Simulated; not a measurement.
**AgCl: response to strain**

Consider AgCl in the rock salt structure (space group Fm-3m, No. 225; a = 5.4475 Å).

Strains are applied to the cell and any free atomic positions relax.

Method: PBEsol (plane waves to 420 eV, PAW, no SOC).

```json
[
 {"change": "base", "electron mass": "0.25 mₑ (at Γ)", "shortest interatomic distance": "2.724 Å", "band gap": "0.72 eV", "width of the top valence band": "2.56 eV"},
 {"change": "isotropic strain −3.00 %", "electron mass": "0.25 mₑ (at Γ)", "shortest interatomic distance": "2.642 Å", "band gap": "0.75 eV", "width of the top valence band": "2.96 eV"},
 {"change": "isotropic strain −2.00 %", "electron mass": "0.25 mₑ (at Γ)", "shortest interatomic distance": "2.669 Å", "band gap": "0.73 eV", "width of the top valence band": "…"},
 {"change": "isotropic strain −1.50 %", "electron mass": "0.25 mₑ (at Γ)", "shortest interatomic distance": "2.683 Å", "band gap": "0.73 eV", "width of the top valence band": "2.75 eV"},
 {"change": "isotropic strain −1.00 %", "electron mass": "0.25 mₑ (at Γ)", "shortest interatomic distance": "2.697 Å", "band gap": "0.73 eV", "width of the top valence band": "2.69 eV"},
 {"change": "isotropic strain −0.50 %", "electron mass": "0.25 mₑ (at Γ)", "shortest interatomic distance": "2.710 Å", "band gap": "0.73 eV", "width of the top valence band": "2.62 eV"},
 {"change": "isotropic strain +0.50 %", "electron mass": "0.25 mₑ (at Γ)", "shortest interatomic distance": "2.737 Å", "band gap": "0.73 eV", "width of the top valence band": "…"},
 {"change": "isotropic strain +1.00 %", "electron mass": "0.25 mₑ (at Γ)", "shortest interatomic distance": "2.751 Å", "band gap": "0.73 eV", "width of the top valence band": "2.43 eV"},
 {"change": "isotropic strain +1.50 %", "electron mass": "0.25 mₑ (at Γ)", "shortest interatomic distance": "2.765 Å", "band gap": "0.73 eV", "width of the top valence band": "2.37 eV"},
 {"change": "isotropic strain +2.00 %", "electron mass": "0.26 mₑ (at Γ)", "shortest interatomic distance": "2.778 Å", "band gap": "0.73 eV", "width of the top valence band": "2.31 eV"}
]
```

### Question
What belongs in the blanks?

### Answer

- isotropic strain −2.00 %, width of the top valence band: 2.82 eV
- isotropic strain +0.50 %, width of the top valence band: 2.49 eV

Effective masses come from finite differences of ±0.01 Å⁻¹. No phonon test of stability was made.

The program is an electronic-structure code.
